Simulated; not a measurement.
A self-consistent single point of Ti₃Zn (I4mm, 4 atoms in the cell) with the unnamed code.

Level of theory: PBEsol, default PAW files made with PBE (plane waves; the unnamed code).

The change in words: lattice scaled by 0.98; kpoints.mp_grid.grid: 8 8 8 → 13 13 13; scf.occupations.width: 0.1 eV → 0.05 eV. Reference geometry:
```
CELL_PARAMETERS angstrom
     -1.96921     1.96921     4.20397
      1.96921    -1.96921     4.20397
      1.96921     1.96921    -4.20397
ATOMIC_POSITIONS crystal
  Ti 0.75000 0.25000 0.50000
  Ti 0.25000 0.75000 0.50000
  Ti 0.50595 0.50595 0.00000
  Zn 0.00000 0.00000 0.00000
```
Moments meant for the start (each program seeds them in its own way; μB, in the order of the atoms Ti Ti Ti Zn): 1.0 1.0 1.0 0.0.

Reference input (self-consistent single point, DFT, PBEsol, plane waves, default PAW files made with PBE): basis.ecutwfc = 420 eV; kpoints.mp_grid.grid = 8 8 8; hamiltonian.xc = pbesol; hamiltonian.pseudopotentials = {kind: paw} (the program's default PAW files); magnetization.spin_polarized = true; scf.occupations.method = fermi_dirac; scf.occupations.width = 0.1 eV. This run's input differs from it in these lines:

Unnamed-code input:
```diff
@@ -2,5 +2,5 @@
   lattice:
-    - [-1.96921500, 1.96921500, 4.20397400]
-    - [1.96921500, -1.96921500, 4.20397400]
-    - [1.96921500, 1.96921500, -4.20397400]
+    - [-1.92983100, 1.92983100, 4.11989500]
+    - [1.92983100, -1.92983100, 4.11989500]
+    - [1.92983100, 1.92983100, -4.11989500]
   atoms:
@@ -13,3 +13,3 @@
 kpoints:
-  mp_grid: { grid: [8, 8, 8] }
+  mp_grid: { grid: [13, 13, 13] }
 hamiltonian:
@@ -20,3 +20,3 @@
 scf:
-  occupations: { method: fermi_dirac, width: 0.1 }
+  occupations: { method: fermi_dirac, width: 0.05 }
 output:
```

Log, with long lists cut:

```
SCF iter   1: F=—  HF=-10704.479166 eV  |F-HF|=—  |Δ(HF+E_count)|=         —  Δρ=7.45e-2 (↑7.45e-2 ↓5.25e-2)  dr2=4.87e0  dr2_m=1.08e0  M=0.416 μB ∫|m|=0.506 μB  β_m=0.30  ethr=3.10e-3  ⟨swp⟩=4.5  Hψ=41418  notcnv=0
Mixer restart at iter 1: flushing history
all-band conjugate gradients solve this SCF's bands
preconditioner: auto → Kerker (q_TF=auto, 2.619 Å⁻¹)
spin=Collinear: Kerker preconditioning applied to the charge; magnetization (m = ρ↑ − ρ↓) channel mixes plain (no charge-response kernel on spin).
   [... lines left out ...]
SCF iter  13: F=—  HF=-10703.103330 eV  |F-HF|=—  |Δ(HF+E_count)|=  3.44e-10  Δρ=1.09e-6 (↑1.09e-6 ↓7.56e-7)  dr2=2.30e-9  dr2_m=7.63e-11  M=-0.000 μB ∫|m|=0.000 μB  β_m=0.91  ethr=6.57e-11  ⟨swp⟩=2.9  Hψ=21586  notcnv=0  defer=78
SCF iter  14: F=-10703.103330 eV  HF=-10703.103330 eV  |F-HF|=3.24e-9  |Δ(HF+E_count)|=  4.78e-10  Δρ=9.36e-7 (↑9.36e-7 ↓7.60e-7)  dr2=3.43e-9  dr2_m=8.02e-12  M=-0.000 μB ∫|m|=0.000 μB  ethr=4.80e-12  ⟨swp⟩=1.9  Hψ=31899  notcnv=0
SCF 1 converged in 14 iterations: F = -10703.103330 eV  dr2 = 3.43e-9
WARN: the starting moments were not kept: the SCF closed with an absolute magnetisation of 1.2e-5 μB, where they sum to 3 μB in size (3 sites) …
Magnetization: -0.0000 μB (24.0000 up, 24.0000 down)
   [... lines left out ...]
Absolute magnetization: 0.0000 μB (∫|ρ↑−ρ↓|, with the PAW one-centre terms)
Free energy (F): -10703.103330 eV
Fermi energy:    13.824623 eV
   [... lines left out ...]
  atom   4  Zn    -0.00000000    -0.00000000     0.06860500
--- Stress (GPa, compression-positive) ---
        2.410775       0.000000       0.000000
        0.000000       2.410775       0.000000
        0.000000      -0.000000       1.116122
  P = ⅓ Tr σ = 1.9792 GPa (19.792 kbar)
  The stress holds the Pulay correction. Without it, at fixed plane waves, as pw.x and ABINIT print it: P = 1.9485 GPa
```

The run converged in 14 iterations. Against the reference run the free energy rises by 3.1 meV/atom, the pressure goes from -4.68 to 1.98 GPa and the largest force goes from 0.270 to 0.307 eV/Å. The rise in free energy is due to the narrower smearing, not to the compression: the entropy term −TS shrinks from -0.139 to -0.028 eV per cell. Extrapolated to zero smearing, the energy falls, from -10703.046 to -10703.089 eV per cell.

The starting cell comes from a database of computed structures (which also holds hypothetical and non-ambient phases and stackings), without a prior relaxation at this level. Its lattice was rescaled by up to half a per cent. One atom was moved a little off its site on purpose. For this run, on top of that: lattice scaled by 0.98. The starting moments vanished: the run ended non-magnetic. The program warned that a starting moment was not kept. The unnamed code's pressure includes its estimate of the finite-basis (Pulay) stress.

Cost on one core of a shared machine: roughly 2 min.
